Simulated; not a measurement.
**Rh with two functionals, Li interstitial (started 1.92 Å from the nearest host atom with PBE, 1.90 Å with r2SCAN)**

Start from a 12-atom supercell of Rh in the fcc (Cu type) structure (space group Fm-3m, No. 225; a = 3.8303 Å) at its relaxed geometry.

(Cell as relaxed with PBE.)

Levels (PAW, earlier PAW set): PBE (420 eV, no spin-orbit coupling); r2SCAN (500 eV, spin-orbit coupling left out).

Each level relaxes its own structure.

Now apply this change: one Li atom is added in an open site, starting 1.92 Å from the nearest host atom, atoms relaxed at fixed cell, starting from a slightly rattled geometry.

```tsv
quantity	PBE	r2SCAN
final site of the added atom	6 Rh at 2.07 Å (octahedral)	6 Rh at 2.05 Å (octahedral)
pressure	17.3 GPa	18.4 GPa
largest displacement of a host atom from its site in the perfect cell	0.16 Å	0.15 Å
```

Both levels leave the added atom in the octahedral site; PBE's pressure lies 1.1 GPa below r2SCAN's. Neither level is exact; r2SCAN is the comparison here, not a measurement.

The cell is small, so the values are those of an ordered compound at a high defect concentration; dilute-limit values will differ. All final runs are without spin polarisation. An odd electron count without spin: LiRh12.
